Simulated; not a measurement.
Base system: Mg2Ge in the anti-fluorite structure (space group Fm-3m, No. 225; a = 6.364 Å).

Structures relaxed with Kohn–Sham DFT with the PBEsol functional, run with PAW and 420 eV plane waves, no spin-orbit coupling, earlier PAW set.

Base:

Simulated powder pattern, Cu Kα1, λ = 1.54056 Å (kinematic, ideal powder, no thermal factors, no anomalous dispersion; the 8 strongest lines at most, above 2 %, up to 2θ = 90°):

```
2θ (°)  I/Imax (%)    hkl
------  ----------  -----
24.20           90  (111)
40.04          100  (220)
47.34           44  (311)
57.91           16  (400)
63.69           18  (331)
72.73           32  (422)
77.94           13  (511)
86.42          9.9  (440)
```

Modification: Ti takes the place of Mg on all its sites, then cell and atoms are relaxed.

After the change:

Simulated powder pattern, Cu Kα1, λ = 1.54056 Å (kinematic, ideal powder, no thermal factors, no anomalous dispersion; the 8 strongest lines at most, above 2 %, up to 2θ = 90°):

```
2θ (°)  d (Å)  I/Imax (%)    hkl
------  -----  ----------  -----
25.82   3.447          52  (111)
29.91   2.985         2.0  (200)
42.80   2.111         100  (220)
50.67   1.800          24  (311)
62.14   1.493          15  (400)
68.44   1.370         9.6  (331)
78.40   1.219          30  (422)
84.19   1.149         7.2  (511)
```

The indices refer to each structure's own conventional cell; one index is shown for lines that coincide.

Stability against distortions was not tested. As relaxed here, Ti2Ge is a hypothetical phase, not in the database extracts checked. The final runs are not spin-polarised. Ti2Ge has a high density of states at the Fermi level and may be magnetic at this level.
